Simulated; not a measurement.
Some atoms of an NVE trajectory of MoTe2 (2H layers), cell Te48Mo24, started from the crystal [in the run: it stayed crystalline; mean temperature 932 K (target 920 K); density 7.69 g/cm³; under uneven stress (diagonal components 1.6 GPa apart); cell edges -1, +1, +1 % from the start crystal's]; time step 3.0 fs, velocity Verlet. All values below come from PBE + D3(BJ), large-core Te (plane waves, PAW). On the run's last frame a denser k-mesh moved the forces by 0.079 eV/Å rms, the static pressure by -0.28 GPa and the free energy by -15 meV/atom, which is about how far such values are converged.

| atom | mass (u) | x y z (Å) | v (Å/fs) | F (eV/Å) |
|---|---|---|---|---|
| Te12 | 127.600 | 0.23255 4.44130 1.84181 | -0.001398 0.000583 -0.002672 | 0.3935 -0.6791 -0.6901 |
| Te20 | 127.600 | 2.07898 7.35478 1.71621 | 0.000683 0.005469 0.000804 | -0.6135 0.7341 0.5024 |
| Mo26 | 95.950 | 3.74642 2.16718 3.73162 | 0.000788 0.004261 -0.004084 | -0.7745 1.9044 -0.6700 |
| Mo28 | 95.950 | 5.34304 5.36557 3.48544 | 0.001049 -0.001214 -0.007324 | 0.9307 -0.6019 0.6042 |
| Mo40 | 95.950 | 5.26197 11.69940 3.56301 | 0.000235 -0.003927 -0.004671 | 1.1800 -0.4518 0.3034 |
| Te53 | 127.600 | 9.10557 1.07785 5.38241 | -0.003988 0.000357 -0.000091 | -1.3073 -0.1288 -1.3138 |
| Te66 | 127.600 | 7.17236 8.24650 12.35774 | 0.002481 0.001536 0.003019 | 0.0954 0.1127 -0.6339 |
| Te67 | 127.600 | 7.13826 8.34682 8.50855 | -0.000129 -0.002312 0.004389 | 0.0726 -0.7033 1.6171 |

Q: Give their positions one step later.

A: x' = x + vΔt + FΔt²/(2m), with 1 eV/(Å·u) = 0.0096485 Å/fs².
```csv
atom,x' y' z' (Å)
Te12,0.22849 4.44282 1.83356
Te20,2.08082 7.37143 1.71879
Mo26,3.74844 2.18083 3.71907
Mo28,5.34661 5.36165 3.46374
Mo40,5.26321 11.68741 3.54913
Te53,9.09316 1.07887 5.38169
Te66,7.17984 8.25114 12.36658
Te67,7.13789 8.33964 8.52227
```
